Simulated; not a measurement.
The parent structure is Pb in the fcc (Cu type) structure (space group Fm-3m, No. 225; a = 5.0400 Å; relaxed with 0.1 eV smearing). Axes: x, y, z lie along the cube axes.

Method: plane-wave PAW DFT at the PBE level (unnamed code 420 eV), spin-orbit coupling left out.

Before the change:

| Quantity | Value |
|---|---|
| Pressure | 0.0 GPa |
| Volume per atom | 32.01 Å³ |

One thing is altered: biaxial strain −2.50 %, plane normal [001], relaxed out of plane (Cartesian); in-plane vectors clamped, the third vector and the atoms free.

Task: What does the calculation give for the energy relative to the base after the change?

Result: The energy goes up by 4.0 meV/atom.

Task: Estimate the effect on the pressure.

Result: The pressure (mean of the normal stresses, compression positive) goes from zero to 0.6 GPa.

Task: What happens to the volume per atom?

Result: The volume per atom falls by 0.41 Å³ to 31.60 Å³.

Whether these cells are dynamically stable was not tested.
